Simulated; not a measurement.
Start of a relaxation of fcc Pt (1 1 1) on diamond (1 1 1) (film strained to the substrate, faces as cut), prepared with a machine-learned potential:

```
CELL_PARAMETERS angstrom
      5.05093     0.00000    -0.03447
      2.52547     4.37424     0.03785
      1.72382     1.77436    23.77274
ATOMIC_POSITIONS crystal
  C  0.17481 0.26459 0.03393
  C  0.41154 0.36033 0.03378
  C  0.17111 0.69353 0.03383
  C  0.60502 0.76298 0.02989
  C  0.08125 0.24132 0.09515
  C  0.55789 0.25455 0.09422
  C  0.08022 0.74296 0.09526
  C  0.57844 0.74447 0.09228
  C  0.73807 0.90668 0.11426
  C  0.24305 0.89952 0.11674
  C  0.73886 0.40014 0.11429
  C  0.23491 0.40202 0.12048
  C  0.73407 0.87228 0.18036
  C  0.23753 0.86879 0.18158
  C  0.73465 0.36995 0.18042
  C  0.23269 0.37042 0.18356
  C  0.40123 0.52585 0.20374
  C  0.89677 0.52825 0.20332
  C  0.40108 0.02552 0.20367
  C  0.90075 0.02628 0.20257
  C  0.39640 0.49483 0.26872
  C  0.89373 0.49595 0.26845
  C  0.39646 0.99394 0.26858
  C  0.89582 0.99484 0.26793
  C  0.06056 0.15139 0.28980
  C  0.56160 0.15079 0.29003
  C  0.06048 0.65148 0.29009
  C  0.56041 0.65148 0.29048
  C  0.05637 0.11992 0.35488
  C  0.55691 0.11964 0.35502
  C  0.05630 0.61987 0.35535
  C  0.55607 0.62048 0.35535
  C  0.72102 0.77679 0.37703
  C  0.22131 0.77697 0.37698
  C  0.72165 0.27641 0.37660
  C  0.22237 0.27478 0.37675
  C  0.71650 0.74591 0.44219
  C  0.21710 0.74597 0.44216
  C  0.71701 0.24608 0.44149
  C  0.21895 0.24187 0.44195
  C  0.38102 0.40200 0.46291
  C  0.88400 0.40202 0.46289
  C  0.38392 0.89747 0.46550
  C  0.88177 0.90285 0.46364
  C  0.37628 0.37164 0.52701
  C  0.88026 0.37171 0.52697
  C  0.38182 0.86136 0.53272
  C  0.87656 0.87433 0.52841
  C  0.04308 0.02990 0.55099
  C  0.54090 0.02990 0.55108
  C  0.04132 0.53115 0.55055
  C  0.55196 0.50972 0.55103
  C  0.95971 0.08419 0.61209
  C  0.53496 0.08387 0.61223
  C  0.02816 0.52002 0.61277
  C  0.62751 0.32343 0.61117
  Pt 0.88141 0.78084 0.67313
  Pt 0.51793 0.50235 0.68691
  Pt 0.20276 0.13932 0.66833
  Pt 0.85095 0.38831 0.77927
  Pt 0.49007 0.07702 0.77318
  Pt 0.14803 0.73415 0.77608
  Pt 0.82818 0.99502 0.86690
  Pt 0.48472 0.69433 0.86473
  Pt 0.16801 0.33393 0.87374
  Pt 0.90475 0.65698 0.97084
  Pt 0.62624 0.30577 0.95818
  Pt 0.24331 0.97547 0.97690
```

Level of theory: PBE (plane waves to 420 eV, PAW). No spin–orbit coupling; the runs are not spin-polarised. Its k-point mesh 6×6×1, Fermi–Dirac width 0.05 eV.

Held fixed: cell quantities a, b, gamma; free forces relaxed under 0.04 eV/Å.

**Question.** What does it relax into, and how much energy is released?

**Answer.** The energy falls by 0.989 eV, and the end has space group P1.

```
CELL_PARAMETERS angstrom
      5.05028     0.00095    -0.08843
      2.52567     4.37394     0.05489
      1.46934     2.01468    23.67770
ATOMIC_POSITIONS crystal
  C  0.12317 0.30045 0.03195
  C  0.37724 0.37925 0.03326
  C  0.12241 0.71268 0.03181
  C  0.52738 0.80925 0.02805
  C  0.03883 0.26764 0.09384
  C  0.52132 0.27489 0.09345
  C  0.03893 0.76352 0.09377
  C  0.53417 0.76993 0.09127
  C  0.70202 0.92641 0.11300
  C  0.20495 0.92105 0.11517
  C  0.70205 0.42150 0.11293
  C  0.19979 0.42116 0.11991
  C  0.70735 0.88497 0.17993
  C  0.20953 0.88332 0.18067
  C  0.70731 0.38490 0.17994
  C  0.20649 0.38374 0.18279
  C  0.37719 0.53794 0.20296
  C  0.87405 0.53920 0.20275
  C  0.37724 0.03693 0.20293
  C  0.87644 0.03840 0.20184
  C  0.38263 0.50000 0.26824
  C  0.87998 0.50075 0.26814
  C  0.38265 0.99868 0.26816
  C  0.88167 0.00005 0.26766
  C  0.05007 0.15380 0.28962
  C  0.55079 0.15350 0.28974
  C  0.05007 0.65400 0.28978
  C  0.55014 0.65373 0.29025
  C  0.05567 0.11547 0.35503
  C  0.55611 0.11533 0.35510
  C  0.05566 0.61555 0.35540
  C  0.55555 0.61579 0.35548
  C  0.72370 0.77014 0.37721
  C  0.22396 0.77025 0.37717
  C  0.72441 0.26929 0.37694
  C  0.22501 0.26801 0.37688
  C  0.72927 0.73193 0.44272
  C  0.22931 0.73202 0.44269
  C  0.72968 0.23159 0.44218
  C  0.23073 0.22934 0.44226
  C  0.39643 0.38592 0.46345
  C  0.89978 0.38585 0.46350
  C  0.39920 0.88255 0.46562
  C  0.89763 0.88620 0.46450
  C  0.40285 0.34746 0.52760
  C  0.90524 0.34725 0.52771
  C  0.40653 0.83927 0.53376
  C  0.90185 0.85037 0.53011
  C  0.07063 0.00453 0.55234
  C  0.56914 0.00476 0.55225
  C  0.07065 0.50463 0.55194
  C  0.58078 0.48394 0.55159
  C  0.99012 0.05183 0.61417
  C  0.57473 0.05266 0.61404
  C  0.07885 0.46418 0.61528
  C  0.65826 0.30299 0.61205
  Pt 0.91967 0.74790 0.67016
  Pt 0.55485 0.46721 0.68919
  Pt 0.25034 0.09284 0.67098
  Pt 0.90997 0.41003 0.77607
  Pt 0.56673 0.06403 0.77309
  Pt 0.22129 0.75549 0.77542
  Pt 0.90034 0.02825 0.86939
  Pt 0.55446 0.71947 0.86916
  Pt 0.20615 0.37400 0.87221
  Pt 0.84567 0.67207 0.97512
  Pt 0.57181 0.31837 0.95576
  Pt 0.18170 0.00843 0.97395
```
